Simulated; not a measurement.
A structure of bcc Mo (0 0 1) on 3C silicon carbide (0 0 1) (film strained to the substrate, faces as cut) off equilibrium:

```
CELL_PARAMETERS angstrom
      3.09713     0.00000    -0.02685
      0.00000     3.09713     0.00000
      0.31344     0.00000    22.05260
ATOMIC_POSITIONS crystal
  C  0.93608 0.50000 0.13266
  C  0.42861 0.00000 0.03445
  C  0.93372 0.50000 0.33037
  C  0.43665 0.00000 0.23128
  C  0.91682 0.50000 0.53174
  C  0.42738 0.00000 0.42937
  Si 0.93801 0.00000 0.18179
  Si 0.43885 0.50000 0.08232
  Si 0.93004 0.00000 0.37977
  Si 0.43606 0.50000 0.28084
  Si 0.42100 0.50000 0.47963
  Mo 0.90412 0.00000 0.67545
  Mo 0.41042 0.50000 0.59617
  Mo 0.90559 0.00000 0.82237
  Mo 0.40221 0.50000 0.74580
  Mo 0.92478 0.00000 0.97189
  Mo 0.40992 0.50000 0.89264
```

All values below come from PBE (plane waves to 420 eV, PAW). Scalar-relativistic, without spin–orbit coupling; the runs are not spin-polarised. Its k-point mesh 10×10×1, Fermi–Dirac width 0.05 eV.

**Question.** What forces act on the atoms (eV/Å, in the order given), and what is the pressure?

**Answer.** 
```tsv
atom	Fx	Fy	Fz
C1	0.074	0.000	0.075
C2	-0.088	0.000	-0.017
C3	-0.028	0.000	0.182
C4	-0.022	0.000	0.220
C5	0.044	0.000	-0.220
C6	-0.041	0.000	0.438
Si7	-0.041	0.000	-0.101
Si8	-0.131	0.000	0.128
Si9	-0.008	0.000	-0.106
Si10	-0.050	0.000	-0.214
Si11	0.001	0.000	-0.374
Mo12	0.025	0.000	0.084
Mo13	0.021	0.000	0.554
Mo14	-0.010	0.000	-0.624
Mo15	0.092	0.000	0.438
Mo16	0.104	0.000	-0.399
Mo17	0.057	0.000	-0.063
```

Pressure: -1.15 GPa.
